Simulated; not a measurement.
Consider K2Te in the anti-fluorite structure (space group Fm-3m, No. 225; a = 8.091 Å). Axes: x, y, z lie along the cube axes.

Computed with PBEsol, PAW, 420 eV (scalar-relativistic without spin-orbit coupling).

It is then changed as follows: uniaxial strain ε_zz = −2.50 %, all other strain components held at zero, atoms relaxed at fixed cell.

Task: Predict the stress tensor and what it implies for the stiffness.

Result: Stress of the strained cell less that of the base (GPa, compression positive):
```
   0.26    0.00    0.00
   0.00    0.26    0.00
   0.00    0.00    0.62
```

Then −Δσ_ii/ε with ε = -0.0250 gives secant stiffness values (nonlinear terms included at this strain): C33 ≈ 25 GPa, C13 ≈ 10 GPa and C23 ≈ 10 GPa.

Stability against distortions was not tested.
